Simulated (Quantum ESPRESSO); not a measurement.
Quantum ESPRESSO 7.5, DFT, PBE, plane waves, SSSP 1.1.2 efficiency PBE: MoS2 sheet, 1x1, atoms displaced, 3 atoms. Basis and mesh were picked for this test and aren't claimed converged.

* **cell**: 3.16, 3.16, 33.13 Å; 90, 90, 120°
* **distance to the nearest atom**: 2.36 to 2.43 Å
* **task**: scf
* **k mesh**: 8×8×1
* **ecutwfc**: 45 Ry
* **ecutrho**: 360 Ry
* **occupations**: fixed
* **conv_thr**: 3e-09 Ry
* **tprnfor**: true
* **tstress**: false
* **k-point pools (-nk)**: 8
* **diagonalization**: david (default)
* **k-points computed**: 34
* **bands**: 13
* **electrons**: 26
* **G-vectors of the density**: 222523
* **FFT grid**: 40×40×384

Settings of this run: mixing_mode = TF, mixing_beta = 0.2, mixing_ndim = 8; 8 ranks.

| SCF iteration | band solver's avg # of iterations (first pass) | estimated scf accuracy (Ry) |
|---|---|---|
| 1 | 2.0 | 0.11882761 |
| 2 | 1.0 | 0.09983715 |
| 3 | 2.0 | 0.02210846 |
| 4 | 2.2 | 0.00963414 |
| 5 | 1.0 | 0.00682263 |
| 6 | 2.0 | 0.00712105 |
| 7 | 1.0 | 0.00494294 |
| 8 | 1.9 | 0.00217151 |
| 9 | 3.0 | 0.00117620 |
| 10 | 2.0 | 0.00129646 |
| 11 | 1.8 | 0.00188209 |
| 12 | 1.0 | 0.00190454 |
| 13 | 2.0 | 0.00055326 |
| 14 | 3.2 | 0.00043650 |
| … | … | … |
| 51 | 2.6 | 0.00000157 |
| 52 | 1.0 | 0.00000133 |
| 53 | 2.2 | 0.00000114 |
| 54 | 1.0 | 0.00000108 |
| 55 | 1.0 | 0.00000104 |
| 56 | 1.0 | 0.00000108 |
| 57 | 1.0 | 0.00000107 |
| 58 | 1.0 | 0.00000103 |
| … | … | … |
| 93 | 1.0 | 8.4E-09 |
| 94 | 1.0 | 8.6E-09 |
| 95 | 1.0 | 8.8E-09 |
| 96 | 1.0 | 7.9E-09 |
| 97 | 1.0 | 8.1E-09 |
| 98 | 1.3 | 0.00000001 |
| 99 | 1.0 | 0.00000001 |
| 100 | 1.0 | 0.00000001 |

It was not converged after the 100 iterations allowed.

### Question
What should be changed so that self-consistency is reached?

### Answer
Several could match; the one computed here: mixing_mode = plain (22 SCF iterations), all else kept. The other changes of this size gave: mixing_mode = local-TF (36); mixing_beta = 1 (46); mixing_beta = 0.7 (57); mixing_beta = 0.4 (81); mixing_beta = 0.1 (not converged). With more settings changed, the fewest of all runs of this system: mixing_mode = plain (default), mixing_beta = 0.7 (default), mixing_ndim = 4 (17). Counts are of single runs.
